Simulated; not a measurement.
Ag on the Ru site (Ag_Ru) in hcp Ru (start: the Ru site; 48-site cell, 4×4×4 shifted sampling), host crystal and elements as references (Δμ(Ru) = 0.00 eV, Δμ(Ag) = 0.00 eV; Ag taken from its element, since no compound that bounds it was computed at this level; only phases computed here count, gases as isolated molecules at 0 K). Method: PBE, PAW (plane waves to 420 eV). In charge state 0 (not spin-polarised) the formation energy is 1.86 eV. The crystal has 7.26 × 10^22 Ru sites per cm³. Reference phases: fcc Ag, hcp Ru. The relaxation kept the symmetry of the site.

Q: Estimate the equilibrium concentration at 900 K in the dilute limit, leaving out vibrational entropy and degeneracy.

A: kT = 0.0776 eV; c = N exp(−E_f / kT) = 7.26 × 10^22 × exp(−24.0) ≈ 3 × 10^12 cm^-3. An error of 0.2 eV in E_f moves this by a factor of 13.
